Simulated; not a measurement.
Step by step: energy of one form of LiH over another

We look at the energy of one form of LiH over another. The value is E(A) − E(B), in meV per atom.

A: LiH (wurtzite, P6₃mc), 4 atoms in the cell; this is a structure built by hand that this text hasn't matched to a measured one.
```yaml
crystal:
  lattice:
    - [3.13581, 0.00000, 0.00000]
    - [-1.56791, 2.71569, 0.00000]
    - [0.00000, 0.00000, 4.53330]
  atoms:
    - { symbol: Li, position: [0.33333, 0.66667, 0.02054] }
    - { symbol: H, position: [0.66667, 0.33333, 0.10446] }
    - { symbol: Li, position: [0.66667, 0.33333, 0.52054] }
    - { symbol: H, position: [0.33333, 0.66667, 0.60446] }
```

B: LiH (rock salt, Fm-3m), 2 atoms in the cell. Conventional cell: a = b = c = 4.007 Å, α = β = γ = 90.00°.

Method: PAW, neutral cells at 0 K with nuclei at rest, on structures from PBE. The program runs with its default PAW set. Other levels take these structures. The lattices are those relaxed with PBE, so at other levels the solids can be strained, which adds to the spread. A dispersion term (D3(BJ), or D4 for r2SCAN) was computed beside these levels and is taken off wherever the name lacks it.

Total energies of the cells in eV, at zero smearing width. They compare only within one column; the weights balance every element.

```
cell                atoms  weight         PBE        RPBE
------------------  -----  ------  ----------  ----------
A: LiH (wurtzite)       4      +1  -442.67201  -444.27950
B: LiH (rock salt)      2      −2  -221.39176  -222.17383
```

PBE: (-442.67201) − 2 × (-221.39176) = 0.112 eV; dividing by 4 atoms gives 28 meV/atom.

RPBE: (-444.27950) − 2 × (-222.17383) = 0.068 eV; dividing by 4 atoms gives 17 meV/atom.

What follows from the PBE value: Against the thermal energy at 300 K, k_BT = 25.9 meV, the difference of 27.9 meV per atom is 1.1 k_BT. To turn the order at 1000 K, where k_BT = 86.2 meV, the higher one would need 0.32 k_B per atom more entropy.
